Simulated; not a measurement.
**Quick settings and what they miss: GeTe4Pb3 (P4/mmm, 8 atoms in the cell)**

Self-consistent single point.

```
GeTe4Pb3
1.0
    4.55418     0.00000     0.00000
    0.00000     4.55418     0.00000
    0.00000     0.00000    12.88950
Ge Te Pb
1 4 3
Direct
  0.00000   0.00000   0.00000
  0.00000   0.00000   0.23734
  0.00000   0.00000   0.76266
  0.50000   0.50000   0.00000
  0.50000   0.50000   0.50000
  0.50000   0.50000   0.75305
  0.50000   0.50000   0.24695
  0.00000   0.00000   0.50000
```

Level of theory: LDA (PW92), default PAW files made with PBE (plane waves).

Base settings: basis.ecutwfc = 30.9 Ry; kpoints.mp_grid.grid = 5 5 2; hamiltonian.xc = lda; hamiltonian.pseudopotentials = {kind: paw} (the program's default PAW files); scf.occupations.method = fixed.

Tight run (finer mesh or higher cutoff; not a proven limit): basis.ecutwfc: 30.9 Ry → 43.4 Ry; kpoints.mp_grid.grid: 5 5 2 → 7 7 3; scf.convergence.dr2_threshold: default (1e-07 eV) → 1e-09 eV. It gave top of the valence band (on the code's own zero) 7.70 eV; gap on the k-point mesh 0.88 eV; pressure -3.42 GPa; largest force (vector length) 0.047 eV/Å.

Quick runs, as changes from the base:
- A: the base itself
- B: basis.ecutwfc: 30.9 Ry → 15.4 Ry; kpoints.mp_grid.grid: 5 5 2 → 4 4 4; hamiltonian.xc: lda → pbesol; kpoints.mp_grid.shift: default → 0.5 0.5 0.5; scf.convergence.dr2_threshold: default (1e-07 eV) → 0.0001 eV [PBEsol]
- C: basis.ecutwfc: 30.9 Ry → 18.4 Ry; kpoints.mp_grid.grid: 5 5 2 → 3 3 3; kpoints.mp_grid.shift: default → 0.5 0.5 0.5; scf.convergence.dr2_threshold: default (1e-07 eV) → 0.0001 eV
- D: basis.ecutwfc: 30.9 Ry → 24.6 Ry; kpoints.mp_grid.grid: 5 5 2 → 2 2 2; scf.occupations.method: fixed → gaussian; scf.occupations.width: default → 0.02 Ry
- E: kpoints.mp_grid.grid: 5 5 2 → 4 4 4; kpoints.mp_grid.shift: default → 0.5 0.5 0.5
- F: kpoints.mp_grid.grid: 5 5 2 → 2 2 2; hamiltonian.xc: lda → hse06 [HSE06]

Energies are extrapolated to zero smearing width, which holds to low order in the width alone.

Dashes: energy of B, F, another energy zero; gap of D, left out as unsure on this mesh or at this smearing; count of F, another kind of functional, whose work the count does not hold.

Gaps are read on each run's own mesh, which may miss the band edges.

† marks runs with another functional, U, potentials or spin treatment: their distance from the tight run is not a convergence error alone.

The count of work is k-points × plane waves × bands × iterations; it is no time. 

Pressures in the table are the program's without its Pulay estimate, at a fixed set of plane waves; the tight run's value above holds the estimate.

The starting cell comes from a database of computed structures (which also holds hypothetical and non-ambient phases and stackings), without a prior relaxation at this level. Its lattice was rescaled by a random factor within 2.5 % of one. Spin-orbit coupling is off. In the base run, with a pressure of about -3 GPa the cell is away from its equilibrium volume at this level.

```csv
run,energy less tight (meV/atom),pressure less tight (GPa),largest miss in a force vector (eV/Å),gap on the mesh less tight (eV),count of work / tight
A,2.5,-0.03,0.005,0.134,0.28
B†,–,-124.94,0.054,0.510,0.049
C,729.0,-28.73,0.078,0.565,0.056
D,353.9,1.87,0.285,–,0.10
E,4.7,-0.01,0.014,0.432,0.14
F†,–,5.12,0.283,0.115,–
```

Among the runs at the tight run's level, the energy misses run from 2.5 to 729.0 meV/atom.

Left out of this page: 2 runs of the series outside the window shown, repeating another row's setting, or not comparable.

Keys are those of the program.
